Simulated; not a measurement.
Results of r²SCAN (PAW) for antifluorite K2S.

Settings: plane-wave cutoff 560 eV, 8×8×8 k mesh, Fermi–Dirac smearing 0.01 eV, scalar-relativistic PAW data made under PBE.

Computed at the level's own relaxed cell.

```
CELL_PARAMETERS angstrom
      0.00000     3.70316     3.70316
      3.70316     0.00000     3.70316
      3.70316     3.70316     0.00000
ATOMIC_POSITIONS crystal
  K  0.25000 0.25000 0.25000
  K  0.75000 0.75000 0.75000
  S  0.00000 0.00000 0.00000
```

Problem. List the 11 lowest band energies at Γ above −25 eV (eV, relative to the valence band maximum), grouping those that round alike.

Solution. At Γ: -13.21 (×3), -12.97 (×3), -10.04, -0.20 (×3), 2.75.

Note: the run warned that its SCF threshold was loose for the stress.
